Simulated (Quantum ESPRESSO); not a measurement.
A self-consistent single point of TiS2 (P1, 3 atoms in the cell) with Quantum ESPRESSO.

Method of the run: PBE, SSSP 1.1.2 efficiency (PBE) pseudopotentials (plane waves; Quantum ESPRESSO).

The change in words: atoms moved at random by small amounts. The new input also has the whole crystal turned about the c axis, which by itself changes no energy, so the coordinates of the two inputs can't be subtracted directly. Reference geometry:
```
CELL_PARAMETERS angstrom
      3.33975     0.00000     0.00000
     -1.66988     2.89231     0.00000
      0.00000     0.00000     5.58258
ATOMIC_POSITIONS crystal
  Ti 0.00000 0.00000 0.00000
  S  0.33333 0.66667 0.25000
  S  0.66667 0.33333 0.75000
```

Reference input (self-consistent single point, DFT, PBE, plane waves, SSSP 1.1.2 efficiency (PBE) pseudopotentials): ecutwfc = 50 Ry; ecutrho = 400 Ry; occupations = smearing; smearing = fd; degauss = 0.0073499 Ry; potentials = {Ti: ti_pbe_v1.4.uspp.F.UPF, S: s_pbe_v1.4.uspp.F.UPF}; K_POINTS = automatic 11 11 6 0 0 0; conv_thr = 1e-10 Ry. This run's input differs from it in these lines:

```diff
@@ -9,5 +9,3 @@
 &system
-   ibrav = 4
-   A = 3.3397541118
-   C = 5.5825800000
+   ibrav = 0
    nat = 3
@@ -26,6 +24,10 @@
 S     32.0600  s_pbe_v1.4.uspp.F.UPF
+CELL_PARAMETERS angstrom
+   1.6698770000    -2.8923120000     0.0000000000
+   1.6698770000     2.8923120000     0.0000000000
+   0.0000000000     0.0000000000     5.5825800000
 ATOMIC_POSITIONS angstrom
-Ti    0.0000000000    0.0000000000    0.0000000000
-S     0.0000000000    1.9282079355    1.3956450000
-S     1.6698770559    0.9641039677    4.1869350000
+Ti    0.0469786496   -0.0196243369    0.0091721789
+S     1.6921832170    1.0138421254    1.4096461106
+S     1.6005921334   -0.9942177884    4.1637617104
 K_POINTS automatic
```

Output, abridged:

```
     Self-consistent Calculation

     iteration #  1     ecut=    50.00 Ry     beta= 0.70

     Threshold (ethr) on eigenvalues was too large:
     Diagonalizing with lowered threshold

     negative rho (up, down):  1.192E-03 0.000E+00

     total energy              =    -167.63869776 Ry
     estimated scf accuracy    <       0.22227544 Ry

     iteration #  2     ecut=    50.00 Ry     beta= 0.70

     negative rho (up, down):  1.211E-03 0.000E+00

     total energy              =    -167.65957897 Ry
     estimated scf accuracy    <       0.22598987 Ry

     iteration #  3     ecut=    50.00 Ry     beta= 0.70

     negative rho (up, down):  1.016E-03 0.000E+00

     total energy              =    -167.66634878 Ry
     estimated scf accuracy    <       0.50500782 Ry

   [... 9 blocks of this kind left out ...]

     iteration # 13     ecut=    50.00 Ry     beta= 0.70

     negative rho (up, down):  9.491E-04 0.000E+00

     total energy              =    -167.72478642 Ry
     estimated scf accuracy    <          1.4E-09 Ry

     iteration # 14     ecut=    50.00 Ry     beta= 0.70

     negative rho (up, down):  9.491E-04 0.000E+00
     End of self-consistent calculation

     Number of k-points >= 100: set verbosity='high' to print the bands.

     the Fermi energy is     8.6371 ev

!    total energy              =    -167.72478642 Ry
     estimated scf accuracy    <          3.0E-11 Ry
     smearing contrib. (-TS)   =      -0.00125058 Ry
     internal energy E=F+TS    =    -167.72353583 Ry

     convergence has been achieved in  14 iterations

     negative rho (up, down):  9.491E-04 0.000E+00

     Forces acting on atoms (cartesian axes, Ry/au):

     atom    1 type  1   force =    -0.00860610    0.00795223   -0.00590039
     atom    2 type  2   force =    -0.00813786   -0.01512463    0.01891236
     atom    3 type  2   force =     0.01674396    0.00717240   -0.01301197

     Total force =     0.036413     Total SCF correction =     0.000008

     negative rho (up, down):  9.491E-04 0.000E+00
          total   stress  (Ry/bohr**3)                   (kbar)     P=       64.03
   0.00037608  -0.00005287  -0.00017063           55.32       -7.78      -25.10
  -0.00005287   0.00048331  -0.00015108           -7.78       71.10      -22.22
  -0.00017063  -0.00015108   0.00044651          -25.10      -22.22       65.68

   JOB DONE.
```

The run converged in 14 iterations. Against the reference run the free energy rises by 7.2 meV/atom, the pressure goes from 7.25 to 6.40 GPa and the largest force goes from 0.602 to 0.657 eV/Å.

The starting cell has typed, rounded lattice constants, without a prior relaxation at this level. Its lattice was rescaled by a random factor within 2.5 % of one. For this run, on top of that: atoms moved at random. Spin polarisation is off, so a magnetic state, if there is one, cannot be reached. With a pressure of about 6 GPa the cell is away from its equilibrium volume at this level.

Cost on one core of a shared machine: roughly 6 min.
